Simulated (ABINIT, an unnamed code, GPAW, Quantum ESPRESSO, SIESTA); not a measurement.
**Code comparison for Lu (P6_3/mmc, 2 atoms in the cell)**

Self-consistent single point.

```xyz
2
Lattice="1.7500 -3.0311 0.0000 1.7500 3.0311 0.0000 0.0000 0.0000 5.5500" Properties=species:S:1:pos:R:3 pbc="T T T"
Lu     1.7500     1.0104     1.3875
Lu     1.7500    -1.0104     4.1625
```

Shared settings, as the unnamed code writes them: kpoints.mp_grid.grid = 6 6 4; scf.occupations.method = gaussian; scf.occupations.width = 0.0147 Ry. Potentials and cutoffs stand in the table.

```tsv
code	model	pressure (GPa)	cutoff
SIESTA	GGA PBE, numerical atomic orbitals DZP, PseudoDojo PBE standard norm-conserving potentials (rewritten from UPF to PSML)	-2.30	grid 350 Ry
Quantum ESPRESSO	PBE, PSlibrary PAW (PBE) pseudopotentials	-0.32	50 Ry
GPAW	PBE, GPAW PAW datasets PBE (gpaw-data 1.0.1)	-0.52	800 eV
unnamed code	PBE, default PAW files	-0.59	default
ABINIT	PBE, PAW (JTH v2.0 PBE PAW)	-1.12	653 eV
```

On the unnamed code's run: spin-orbit coupling is off.

The spread over the programs that give each value: pressure within 1.98 GPa.

SIESTA uses small atom-centred bases, whose incompleteness enters pressures, forces and empty levels differently from a plane-wave cutoff. The unnamed code's pressure is given at a fixed set of plane waves, as the other plane-wave codes print theirs; with its correction for the finite basis it is -0.55 GPa. In the pressure, SIESTA (by 1.75) lies more than 1 GPa from the median of the plane-wave programs.

On the base mesh (10 10 6) the same programs gave: the unnamed code pressure -0.49 GPa; Quantum ESPRESSO pressure -0.22 GPa; ABINIT pressure -0.97 GPa; GPAW pressure -0.43 GPa; SIESTA pressure -2.28 GPa.

The starting cell has typed, rounded lattice constants, without a prior relaxation at this level.

Left out of this page: FLEUR (not drawn, or without a comparable value).

Keys are those of the unnamed code.
